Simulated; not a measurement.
Effect of P = 2.1 GPa on TaC

Base system: TaC in the rock salt structure (space group Fm-3m, No. 225; a = 4.476 Å).

Now apply this change: a hydrostatic pressure of 2.1 GPa.

Computed with Kohn–Sham DFT with the PBE functional, run with PAW and 420 eV plane waves, spin-orbit coupling left out. Γ-centred 18×18×18 mesh, Fermi–Dirac width 0.05 eV.

The volume per atom falls by 0.07 Å³, from 11.21 Å³ to 11.14 Å³ and the density grows by 0.09 g/cm³ (14.29 g/cm³ → 14.38 g/cm³). The lattice parameter a falls by 0.009 Å, from 4.476 Å to 4.466 Å and the shortest interatomic distance falls by 0.005 Å to 2.233 Å. The band gap is still zero.

Final structure:

```
CELL_PARAMETERS angstrom
      0.00000     2.23319     2.23319
      2.23319     0.00000     2.23319
      2.23319     2.23319     0.00000
ATOMIC_POSITIONS crystal
  C  0.00000 0.00000 0.00000
  Ta 0.50000 0.50000 0.50000
```

No symmetry-breaking start was tried, so stability is untested.
